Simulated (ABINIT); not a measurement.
# Input and output of a self-consistent single point for NiSi₂ (I4mm, 3 atoms in the cell) (ABINIT)

Level of theory: PBE, PAW (JTH v2.0 PBE PAW) (plane waves; ABINIT).

Input as run:

```
# NiSi2, JTH v2.0 PBE PAW
pp_dirpath "./"
pseudos "Si.GGA_PBE-JTH.xml, Ni.GGA_PBE-JTH.xml"
acell 3*1.0 Angstrom
rprim
         0.0000000000    2.6968850000    2.6968850000
         2.6968850000    0.0000000000    2.6968850000
         2.6968850000    2.6968850000    0.0000000000
natom 3
ntypat 2
znucl 14 28
typat 1 1 2
xred
         0.2500000000    0.2500000000    0.2500000000
         0.7500000000    0.7500000000    0.7500000000
         0.0092700000    0.0092700000    0.9907300000
ecut 30
pawecutdg 60
pawxcdev 0
ixc 11
occopt 7
tsmear 0.00367493
nband 18
kptopt 1
ngkpt 5 5 5
nshiftk 1
shiftk 0 0 0
nstep 50
tolvrs 1.0e-11
prtwf 0
prtden 0
prtvol 1
enunit 1
```

Log, with long lists cut:

```
 Symmetries : space group I4 m m (#107); Bravais tI (body-center tetrag.)

 -outvars: echo values of preprocessed input variables --------
            acell      1.8897261329E+00  1.8897261329E+00  1.8897261329E+00 Bohr
             ecut      3.00000000E+01 Hartree
           enunit           1
              ixc          11
         kptrlatt        5    0    0      0    5    0      0    0    5
          kptrlen      3.60368066E+01
            natom           3
            nband          18
            ngfft          36      36      36
          ngfftdg          54      54      54
             nkpt          18
            nstep          50
             nsym           8
           ntypat           2
           occopt           7
        pawecutdg      6.00000000E+01 Hartree
         pawxcdev           0
            rprim      0.0000000000E+00  2.6968850000E+00  2.6968850000E+00
                       2.6968850000E+00  0.0000000000E+00  2.6968850000E+00
                       2.6968850000E+00  2.6968850000E+00  0.0000000000E+00
          spgroup         107
           tolvrs      1.00000000E-11
           tsmear      3.67493000E-03 Hartree
            typat      1  1  2
           useylm           1
             xred      2.5000000000E-01  2.5000000000E-01  2.5000000000E-01
                       7.5000000000E-01  7.5000000000E-01  7.5000000000E-01
                       9.2700000000E-03  9.2700000000E-03  9.9073000000E-01
            znucl       14.00000   28.00000

== DATASET  1 ==================================================================

 Exchange-correlation functional for the present dataset will be:
  GGA: Perdew-Burke-Ernzerhof functional - ixc=11
 Citation for XC functional:
  J.P.Perdew, K.Burke, M.Ernzerhof, PRL 77, 3865 (1996)

 Real(R)+Recip(G) space primitive vectors, cartesian coordinates (Bohr,Bohr^-1):
 R(1)=  0.0000000  5.0963741  5.0963741  G(1)= -0.0981090  0.0981090  0.0981090
 R(2)=  5.0963741  0.0000000  5.0963741  G(2)=  0.0981090 -0.0981090  0.0981090
 R(3)=  5.0963741  5.0963741  0.0000000  G(3)=  0.0981090  0.0981090 -0.0981090
 Unit cell volume ucvol=  2.6473654E+02 bohr^3
 Angles (23,13,12)=  6.00000000E+01  6.00000000E+01  6.00000000E+01 degrees

 Coarse grid specifications (used for wave-functions):

 getcut: wavevector=  0.0000  0.0000  0.0000  ngfft=  36  36  36
         ecut(hartree)=     30.000   => boxcut(ratio)=   2.02582

 Fine grid specifications (used for densities):

 getcut: wavevector=  0.0000  0.0000  0.0000  ngfft=  54  54  54
         ecut(hartree)=     60.000   => boxcut(ratio)=   2.14944

   8.17877019E+02                                ecore*ucvol(ha*bohr**3)

_setup2: Arith. and geom. avg. npw (full set) are    2080.472    2080.453

--- !BeginCycle
solver: {iscf: 17, nstep: 50, nline: 4, wfoptalg: 10, }
tolerances: {tolvrs: 1.00E-11, }
...

     iter   Etot(hartree)      deltaE(h)  residm     nres2
 ETOT  1  -175.80132994401    -1.758E+02 4.356E+00 3.405E+01
 ETOT  2  -178.93524068564    -3.134E+00 2.345E-01 6.474E+01
 ETOT  3  -178.90182319004     3.342E-02 6.390E-02 6.256E+01
 ETOT  4  -178.87429006017     2.753E-02 4.005E-02 6.126E+00
 ETOT  5  -178.86885978945     5.430E-03 1.492E-02 1.903E+00
 ETOT  6  -178.86773466404     1.125E-03 7.522E-04 5.572E-02
   [... 30 lines left out ...]
 ETOT 37  -178.86822214281     8.242E-13 3.869E-06 6.718E-09
 ETOT 38  -178.86822214281    -9.663E-13 8.073E-07 3.103E-09
 ETOT 39  -178.86822214281    -4.547E-13 3.087E-06 1.741E-09
 ETOT 40  -178.86822214281     2.558E-13 6.453E-07 1.227E-09
 ETOT 41  -178.86822214281     5.400E-13 2.461E-06 1.311E-12

 At SCF step   41       nres2   =  1.31E-12 < tolvrs=  1.00E-11 =>converged.

 Cartesian components of stress tensor (hartree/bohr^3)
  sigma(1 1)= -5.79453840E-05  sigma(3 2)=  0.00000000E+00
  sigma(2 2)= -5.79453840E-05  sigma(3 1)=  0.00000000E+00
  sigma(3 3)= -5.26607677E-05  sigma(2 1)=  0.00000000E+00

 ----iterations are completed or convergence reached----

 reduced coordinates (array xred) for    3 atoms
       0.250000000000      0.250000000000      0.250000000000
       0.750000000000      0.750000000000      0.750000000000
       0.009270000000      0.009270000000      0.990730000000
 cartesian forces (eV/Angstrom) at end:
    1      0.00000000000000     0.00000000000000     0.27044218583682
    2     -0.00000000000000     0.00000000000000     0.27044218583682
    3      0.00000000000000    -0.00000000000000    -0.54088437167364
 frms,max,avg= 2.2081512E-01 5.4088437E-01   0.000E+00  0.000E+00 -6.949E-05 e/A
 length scales=  1.889726132886  1.889726132886  1.889726132886 bohr
              =  1.000000000000  1.000000000000  1.000000000000 angstroms
 Fermi (or HOMO) energy (eV) =  10.68505   Average Vxc (eV)= -11.68835
 Eigenvalues (   eV  ) for nkpt=  18  k points:
 kpt#   1, nband= 18, wtk=  0.00800, kpt=  0.0000  0.0000  0.0000 (reduced coord)
 -94.09503  -54.48754  -54.48754  -54.48518   -3.34798    5.32931    5.33543    5.33543
   7.04839    7.05092   10.32580   12.29326   12.29326   12.32955   12.91207   12.93097
  12.93097   15.32919
 prteigrs : prtvol=0 or 1, do not print more k-points.

--- !EnergyTerms
comment             : Components of total free energy in Hartree
kinetic             :  3.22246673667046E+01
hartree             :  6.47167442440596E+01
xc                  : -1.15962579969380E+01
Ewald energy        : -9.30972081532360E+01
psp_core            :  3.08939983781778E+00
local_psp           : -1.71954916629756E+02
spherical_terms     : -2.25043612771817E+00
internal            : -1.78868007459067E+02
'-kT*entropy'       : -2.14623716792542E-04
total_energy        : -1.78868222082783E+02
total_energy_eV     : -4.86725185145035E+03
...

-Cartesian components of stress tensor (GPa)         [Pressure=  1.6530E+00 GPa]
- sigma(1 1)= -1.70481177E+00  sigma(3 2)=  0.00000000E+00
- sigma(2 2)= -1.70481177E+00  sigma(3 1)=  0.00000000E+00
- sigma(3 3)= -1.54933301E+00  sigma(2 1)=  0.00000000E+00

 Calculation completed.
```

The run converged in 41 iterations.

The starting cell has typed, rounded lattice constants, without a prior relaxation at this level. Its lattice was rescaled by up to half a per cent. One atom was moved a little off its site on purpose. Spin polarisation is off.

Cost on one core of a shared machine: roughly 60 s.
